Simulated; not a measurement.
ZnS (F-43m), PBE, rigid bands: Condition of this run: functional PBE, cell relaxed with it. band gap 2.01 eV, N_c = 1.81e18 cm⁻³ and N_v = 8.86e19 cm⁻³ at 300 K, conductivity masses of 0.180 mₑ (electrons) and 0.803 mₑ (holes). Take k_BT = 0.02585 eV.

### Question
Find the intrinsic carrier density and the intrinsic Fermi level.

### Answer
n_i = √(N_c N_v) exp(−E_g/2k_BT) = 1.27e19 × exp(−38.88) = 1.7e2 cm⁻³. The level lies (k_BT/2) ln(N_v/N_c) = 50 meV from mid-gap (positive towards the conduction band). Each 0.1 eV added to the gap lowers n_i by a factor of 6.9.

### Question
What built-in voltage has an abrupt junction with N_A = 1e16 and N_D = 1e17 cm⁻³, all dopants ionised?

### Answer
V_bi = E_g/e − (k_BT/e) ln(N_c N_v/(N_A N_D)) = 2.01 − 0.02585 × 11.99 = 1.70 V. It follows the computed gap one for one.

### Question
What thermal injection velocity √(2k_BT/πm) limits a ballistic channel?

### Answer
1.27e7 cm/s for electrons and 6.00e6 cm/s for holes, a ratio of √(m_h/m_e) = 2.11, for dilute carriers.

Rigid, parabolic bands with the computed gap; masses take one relaxation time for all states. Spin-orbit coupling is left out; where it splits the top of the valence band, N_v and the p-type Seebeck coefficient come out somewhat high without it.
